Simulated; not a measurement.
Start of a relaxation of (BeTe)4/(ZnSe)5 zinc blende (111) superlattice on GaAs:

```xyz
18
Lattice="4.0631 0.0000 0.0000 -2.0315 3.5187 0.0000 0.0000 0.0000 29.4465" Properties=species:S:1:pos:R:3 pbc="T T T"
Be     0.0000     0.0000     0.0000
Te     0.0000     0.0000     2.4212
Be     0.0000     2.3458     3.2283
Te     0.0000     2.3458     5.6494
Be     2.0315     1.1729     6.4565
Te     2.0315     1.1729     8.8777
Be     0.0000     0.0000     9.6847
Te     0.0000     0.0000    12.1059
Zn     0.0000     2.3458    12.9228
Se     0.0000     2.3458    15.4028
Zn     2.0315     1.1729    16.2295
Se     2.0315     1.1729    18.7095
Zn     0.0000     0.0000    19.5362
Se     0.0000     0.0000    22.0162
Zn     0.0000     2.3458    22.8429
Se     0.0000     2.3458    25.3229
Zn     2.0315     1.1729    26.1496
Se     2.0315     1.1729    28.6296
```

The numbers are results of PBE (plane waves to 420 eV, PAW), not measurements. Scalar-relativistic, without spin–orbit coupling. Its k-point mesh 9×9×1, Fermi–Dirac width 0.01 eV.

Held fixed: cell quantities a, b, angles; free forces relaxed under 0.02 eV/Å.

**Question.** What does it relax into, and how much energy is released?

**Answer.** The energy falls by 0.235 eV, and the end has space group P3m1, which the start had and the run cannot lower.

```xyz
18
Lattice="4.0631 0.0000 0.0000 -2.0315 3.5187 0.0000 0.0000 0.0000 29.5919" Properties=species:S:1:pos:R:3 pbc="T T T"
Be     0.0000     0.0000    -0.1354
Te     0.0000     0.0000     2.3179
Be     0.0000     2.3458     3.1148
Te     0.0000     2.3458     5.5670
Be     2.0315     1.1729     6.3661
Te     2.0315     1.1729     8.8193
Be     0.0000     0.0000     9.6143
Te     0.0000     0.0000    12.0567
Zn     0.0000     2.3458    13.1358
Se     0.0000     2.3458    15.5982
Zn     2.0315     1.1729    16.4246
Se     2.0315     1.1729    18.9039
Zn     0.0000     0.0000    19.7308
Se     0.0000     0.0000    22.2094
Zn     0.0000     2.3458    23.0350
Se     0.0000     2.3458    25.5146
Zn     2.0315     1.1729    26.3437
Se     2.0315     1.1729    28.8340
```
